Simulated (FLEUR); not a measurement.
# Tetragonal strain at fixed volume: zinc-blende SiC (space group 216) (FLEUR, LDA)

```xyz
2
Lattice="0.0000 2.1129 2.2797 2.1129 0.0000 2.2797 2.1129 2.1129 0.0000" Properties=species:S:1:pos:R:3 pbc="T T T"
Si     0.0000     0.0000     0.0000
C      3.1694     3.1694     3.4195
```

Computed with LDA (Perdew-Zunger), all-electron FLAPW (FLEUR), scalar-relativistic valence run with FLEUR. Settings: Kmax = 5.13 1/bohr; GmaxXC = 20.5 1/bohr; xcFunctional = pz; jspins = 1; l_soc = F; mode = hist; fermiSmearingEnergy = 0.00036749 Htr; mesh (inpgen div1-3) = 14 14 14; inpgen gamma flag = true; Gmax = 20.5 1/bohr; numbands = 0; maxIterBroyd = 15; imix = Anderson; alpha = 0.05; precondParam = 0; minDistance = 1e-05 me/bohr^3. The cell above is the first row's. The rows deform the cubic crystal at fixed volume: two cube axes by 1 + δ, the third by (1 + δ)⁻². E is the free energy at the stated smearing above the cubic cell, and y = E/δ². In all rows fractional positions and the k mesh are held.

```
δ (%)  y (meV/atom per %²)
-----  -------------------
-2.5                     ?
-2.0                 5.505
-1.5                 5.364
-1.0                 5.227
1.0                  4.701
1.5                  4.582
2.0                  4.463
2.5                  4.350
```

The 7 complete rows are fitted with a straight line, y against δ. Means: δ 0.35714, y 4.8846. About the means, the sum of products is -5.1194 and the sum of squares of δ is 19.857; the slope is their ratio. Least squares gives y = 4.9766 - 0.25781·δ. Residuals (row less fit): 0.0128, 0.0007, -0.0074, -0.0178, -0.0079, 0.0020, 0.0179; standard error 0.0136 (degrees of freedom: 5). To second order E = 3(C11 - C12)·V·δ², so the intercept gives, with V = 10.178 Å^3/atom and δ in per cent, C11 - C12 = 4.9766 × 10⁴ × 0.160218 / (3 × 10.178) = 261 GPa. The slope measures the third-order term; a fourth-order term enters the intercept as a small bias.

Task: Predict the withheld y at δ = -2.5 from the fit, and compare with the calculation.

Result: y = 4.9766 - 0.25781 × (-2.5) = 5.6211 meV/atom per %². The calculation gives 5.650 meV/atom per %², 0.0289 meV/atom per %² above the prediction (2.2 % of the range of y over all eight rows, the withheld one included). The row lies outside the fitted rows, so this is an extrapolation. From the scatter of the fitted rows alone, a prediction at this place has a standard error of 0.0169 meV/atom per %², so the miss is 1.7 times that.

Carrying the step between the two nearest rows on in a straight line would have given 5.646, off by 0.004; series whose last step already gives the withheld value aren't shown. The reference cell has the volume at which an earlier scan in this program and functional put its minimum by a fit (its basis settings may differ). This is the 3C polytype. The runs keep the symmetry of the cell, so they don't test it for distortions. Values depend on the basis (sphere radii, cutoffs, local orbitals), which need not be converged. Cutoffs and mesh are single choices, not tested for convergence of this quantity. Series with a scatter that would blur these digits, or in which a gap closes, are not shown. Strain series were run only where this level's volume lies within 10 % of a first guess from the measured size.
